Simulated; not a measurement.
**PBE against r2SCAN: CsSnI3, Cs → Sr**

Start from CsSnI3 in the cubic perovskite structure (space group Pm-3m, No. 221; a = 6.2712 Å).

(Cell as relaxed with PBE.)

Levels (PAW, earlier PAW set): PBE (420 eV, without spin-orbit coupling); r2SCAN (500 eV, spin-orbit coupling left out).

Each level relaxes its own structure.

```csv
base,PBE,r2SCAN
volume per atom,49.33 Å³,48.25 Å³
lattice parameter a,6.271 Å,6.225 Å
band gap,0.45 eV,0.46 eV
```

Now apply this change: every Cs is replaced by Sr; the structure is relaxed again.

```
quantity                 PBE  r2SCAN
-------------------  -------  ------
lattice parameter a  6.179 Å       ?
```

Task: Predict the r2SCAN column.

Result: 
- lattice parameter a, r2SCAN: 6.135 Å

PBE's lattice parameter a lies 0.044 Å above r2SCAN's (0.7 %). Both levels give SrSnI3 no band gap, as they must for an odd electron count without spin polarisation. Neither level is exact; r2SCAN is the comparison here, not a measurement.

With I present, leaving out spin-orbit coupling can change the band edges. Stability against distortions was not tested. As relaxed here, SrSnI3 is a hypothetical phase, not in the database extracts checked. The final runs are not spin-polarised. An odd electron count without spin: SrSnI3. Many cubic perovskites are stable only at high temperature; tilts and polar distortions were not tested.
